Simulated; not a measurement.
Take GaAs in the zinc blende structure (space group F-43m, No. 216; a = 5.6594 Å) as the base.

Modification: full substitution Ga → Al; the structure is relaxed again.

Levels (PAW, earlier PAW set): PBEsol (420 eV, no spin-orbit coupling); r2SCAN (500 eV, no spin-orbit coupling); HSE06 (420 eV, no spin-orbit coupling); PBEsol+SOC (420 eV, noncollinear with spin-orbit coupling); HSE06+SOC (420 eV, noncollinear with spin-orbit coupling).

At the geometry relaxed with PBEsol, these levels gave the following band gaps, in shuffled order: (a) 1.34 eV, (b) 1.25 eV, (c) 1.99 eV, (d) 2.09 eV, (e) 1.81 eV.

Task: Match each gap to its level.

Result: (a) PBEsol; (b) PBEsol+SOC; (c) HSE06+SOC; (d) HSE06; (e) r2SCAN.

Single points use the geometry relaxed with PBEsol. HSE06 was sampled on its mesh, a few special points and the semilocal edge points, so its gap is an upper bound. The spin-orbit shifts are approximate. No phonon test of stability was made.
